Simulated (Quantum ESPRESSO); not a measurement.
Checking a run of Quantum ESPRESSO on Cs3ScCl6 (Fm-3m, 10 atoms in the cell). The aim is a self-consistent single point with DFT, LDA (PW92), plane waves, PseudoDojo standard norm-conserving (LDA) pseudopotentials.

Cell that was meant: a = 8.1776 Å, b = 8.1776 Å, c = 8.1776 Å, α = 60.00°, β = 60.00°, γ = 60.00°.

Part of the input:

```fortran
   celldm(1) = 21.854399172
   nat = 10
   ntyp = 3
   ecutwfc = 40
   occupations = 'fixed'
   nbnd = 48
/
```

Output, abridged:

```
     G-vector sticks info
     --------------------
     sticks:   dense  smooth     PW     G-vecs:    dense   smooth      PW
   [... lines left out ...]

     number of k points=     3
                       cart. coord. in units 2pi/alat
        k(    1) = (   0.0000000   0.0000000   0.0000000), wk =   0.2500000
        k(    2) = (   0.5000000  -0.5000000   0.5000000), wk =   1.0000000
        k(    3) = (   0.0000000  -1.0000000   0.0000000), wk =   0.7500000

     Dense  grid:    89115 G-vectors     FFT dimensions: (  64,  64,  64)

     Initial potential from superposition of free atoms

     starting charge      79.9049, renormalised to      80.0000
     Self-consistent Calculation

     iteration #  1     ecut=    40.00 Ry     beta= 0.30

     Threshold (ethr) on eigenvalues was too large:
     Diagonalizing with lowered threshold

     total energy              =    -435.52941937 Ry
     estimated scf accuracy    <       0.42745467 Ry

     iteration #  2     ecut=    40.00 Ry     beta= 0.30

     total energy              =    -435.55310252 Ry
     estimated scf accuracy    <       0.06361250 Ry

     iteration #  3     ecut=    40.00 Ry     beta= 0.30

     total energy              =    -435.56057484 Ry
     estimated scf accuracy    <       0.01046897 Ry

   [... 7 blocks of this kind left out ...]

     iteration # 11     ecut=    40.00 Ry     beta= 0.30

     total energy              =    -435.56091713 Ry
     estimated scf accuracy    <          4.0E-09 Ry

     iteration # 12     ecut=    40.00 Ry     beta= 0.30
     End of self-consistent calculation

     highest occupied, lowest unoccupied level (ev):     0.9026    5.1237

!    total energy              =    -435.56091713 Ry
     estimated scf accuracy    <          4.3E-10 Ry

     convergence has been achieved in  12 iterations

     Forces acting on atoms (cartesian axes, Ry/au):

     atom    1 type  1   force =     0.00000000   -0.00000000    0.00000000
     atom    2 type  1   force =     0.00000000    0.00000000   -0.00000000
     atom    3 type  1   force =     0.00000000    0.00000000   -0.00000000
     atom    4 type  2   force =    -0.00000000   -0.00000000    0.00000000
     atom    5 type  3   force =     0.00000000   -0.00932351    0.00000000
   [... lines left out ...]

     Total force =     0.022838     Total SCF correction =     0.000060

          total   stress  (Ry/bohr**3)                   (kbar)     P=      -43.34
  -0.00029462   0.00000000   0.00000000          -43.34        0.00        0.00
   0.00000000  -0.00029462  -0.00000000            0.00      -43.34       -0.00
   0.00000000  -0.00000000  -0.00029462            0.00       -0.00      -43.34

   JOB DONE.
```

Task: Is anything amiss in this input, and did it matter?

Result: The run is not sound. The fault is an energy in the wrong unit. A bare number is read in the key's own unit, and eV, Ry (13.6 eV) and Ha (27.2 eV) lie far apart, so the setting ends up far from the one that was meant. To fix it, convert the value to the unit that the key expects. The run converged in 12 iterations without an error; against the sound input the free energy rises by 123 meV/atom, the pressure goes from -2.35 to -4.33 GPa, the largest force goes from 0.250 to 0.240 eV/Å and the gap on the mesh goes from 3.926 to 4.221 eV.

The sound input it was made from differs as follows (other fixes are possible):
```diff
-   ecutwfc = 40
+   ecutwfc = 80
```

With that input, the run converged in 12 iterations: free energy E − TS -5927.3386 eV; top of the valence band (on the code's own zero) 0.89 eV; gap on the k-point mesh 3.93 eV; pressure -2.35 GPa; largest force (vector length) 0.250 eV/Å (DFT, LDA (PW92), plane waves, PseudoDojo standard norm-conserving (LDA) pseudopotentials).

On the sound input: the starting cell comes from a database of computed structures (which also holds hypothetical and non-ambient phases and stackings), without a prior relaxation at this level.
